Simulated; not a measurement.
## Response to strain in Se

Start from Se (space group P3_121, No. 152; a = 4.535 Å, c = 5.041 Å; made of chains). Axes: x lies along a and z along c of the hexagonal cell.

Strains are applied to the cell and any free atomic positions relax; under biaxial strain the out-of-plane vector relaxes too.

Calculations: PBE, no SOC.

Notes on the quantities. energy relative to the base: free energy F.

| variant | energy relative to the base | width of the top valence band | gap character |
|---|---|---|---|
| base | 0 meV/atom | 1.27 eV | indirect, L → H |
| biaxial strain −0.57 %, plane normal [001], relaxed out of plane | – | 1.32 eV | indirect, L → H |
| biaxial strain +0.95 %, plane normal [001], relaxed out of plane | – | 1.20 eV | indirect, L → H |
| isotropic strain −1.42 % | +2.4 meV/atom | 1.44 eV | indirect, L → H |
| isotropic strain +0.51 % | +0.3 meV/atom | 1.22 eV | indirect, L → H |
| isotropic strain +0.71 % | +0.6 meV/atom | 1.20 eV | indirect, L → H |
| isotropic strain +5.55 % | +31 meV/atom | 0.88 eV | indirect, L → H |
| tensor shear ε_xy = −0.91 % | +0.1 meV/atom | – | indirect, R₂ → k = (3/8, 3/8, 0.429) in the run's primitive reciprocal basis |
| tensor shear ε_yz = −3.70 % | (withheld) | – | indirect, L₂ → D₂ |

Question: What belongs in the blanks?

Answer: 
- tensor shear ε_yz = −3.70 %, energy relative to the base: +5.3 meV/atom

Stability against distortions was not tested. No dispersion term is included, though the crystal is made of layers, chains or molecules, so its spacings can come out too wide. Labels are those of the standard path for the cell's own space group.
